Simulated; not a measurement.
Consider the energy of configuration A over configuration B. The value is E(A) − E(B).

Cell A: a stack of composition Ag7Rh built on Ag (fcc, Fm-3m) (100), with 7 atoms on that crystal's sites, 8 atoms, square cell of 2.93 Å (8.6 Å²), symmetry P4mm, 14.1 Å thick under 16 Å of vacuum, in-plane vectors held at the crystal's, which may strain the added film; planes from bottom to top: Ag × 6 | Rh | Ag, its two faces unlike (dipole correction applied); spin state with PBE: run without spin, k-point mesh 16×16×1.
```xyz
8
Lattice="2.9334 0.0000 0.0000 0.0000 2.9334 0.0000 0.0000 0.0000 30.5197" Properties=species:S:1:pos:R:3 pbc="T T T"
Ag     1.4667     1.4667     8.1098
Ag     0.0000     0.0000    10.1422
Ag     1.4667     1.4667    12.2179
Ag     0.0000     0.0000    14.2918
Ag     1.4667     1.4667    16.3598
Ag     0.0000     0.0000    18.4137
Rh     1.4667     1.4667    20.3297
Ag     0.0000     0.0000    22.2138
```

Cell B: a stack of composition Ag7Rh built on Ag (fcc, Fm-3m) (100), with 7 atoms on that crystal's sites, 8 atoms, square cell of 2.93 Å (8.6 Å²), symmetry P4mm, 14.3 Å thick under 16 Å of vacuum, in-plane vectors held at the crystal's, which may strain the added film; planes from bottom to top: Ag × 7 | Rh, its two faces unlike (dipole correction applied); spin state with PBE: run without spin, k-point mesh 16×16×1.
```
Ag7Rh
1.0
    2.93342     0.00000     0.00000
    0.00000     2.93342     0.00000
    0.00000     0.00000    30.51969
Ag Rh
7 1
Direct
  0.50000   0.50000   0.26421
  0.00000   0.00000   0.33083
  0.50000   0.50000   0.39891
  0.00000   0.00000   0.46687
  0.50000   0.50000   0.53477
  0.00000   0.00000   0.60244
  0.50000   0.50000   0.66994
  0.00000   0.00000   0.73202
```

Plane-wave PAW calculations with the program, its PAW set soft_1, cutoff 420 eV, 500 eV for r2SCAN. The structures are at rest with PBE, within the held lattices; other levels are single points on them. Neutral cells; Fermi-Dirac smearing of at most 0.10 eV in the solids, energies taken to zero width. The lattices are those relaxed with PBE or held as stated, so at other levels the solids can be strained, which adds to the spread. A dispersion term (D3(BJ), or D4 for r2SCAN) was computed beside these levels and is taken off wherever the name lacks it. Static lattices, no vibrational contributions. Cells are local rest points, mostly with their start's symmetry. No correction for cell size. Spin was left out at every level, though a Rh monolayer on Ag(100) is predicted to be ferromagnetic; magnetism could lower cell B and narrow the difference. Cell A has symmetry P4mm and got no random move, so less symmetric positions, which may lie lower, weren't tried. Cell B has symmetry P4mm and got no random move, so less symmetric positions, which may lie lower, weren't tried.

Problem. What is the computed value (PBE)?

Solution. -0.66 eV for A less B, so A lies lower.

Problem. What do the other levels give, and how wide is the spread?

Solution. 
```csv
Level,value (eV),less PBE
r2SCAN,-0.71,-0.05
```

The levels span only 0.05 eV, too little to tell them apart.
